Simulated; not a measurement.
**A C vacancy (middle of the slab) in a cell of 75 Å² of the (0001) surface of 4H silicon carbide (H on every top atom; a constructed slab, bottom: 1 H on 1 bottom sites)**

Host crystal: 4H silicon carbide, with a band gap (PBE, scalar-relativistic without spin-orbit coupling).

All values below come from PBE (plane waves to 420 eV, PAW).

Set-up: 89 atoms, 10.8 Å thick at the start with caps and adatoms (thin: gaps and levels are the slab's own); mesh 3x3x1; 0.01 eV smearing; dipole correction on; 9 atoms held, the rest relaxed; held to the start's symmetry, so lower structures may exist; spin-polarised from one start with parallel moments (other orders not tried), ending with about 2.0 μB a cell, a value that depends on the mesh; orders that need a larger cell were not tried, no spin-orbit, no U. The slab shows no gap over 0.04 eV on its mesh.

```json
{
  "formation_energy_against_graphite": "4.62 eV",
  "change_of_the_step_from_the_bottom_to_the_top_vacuum_level_against_the_clean_slab": "-0.075 eV",
  "energy_released_by_relaxation": "0.13 eV",
  "largest_move_of_a_host_atom": "0.04 Å",
  "cost": "around 23 core-minutes (rough)"
}
```
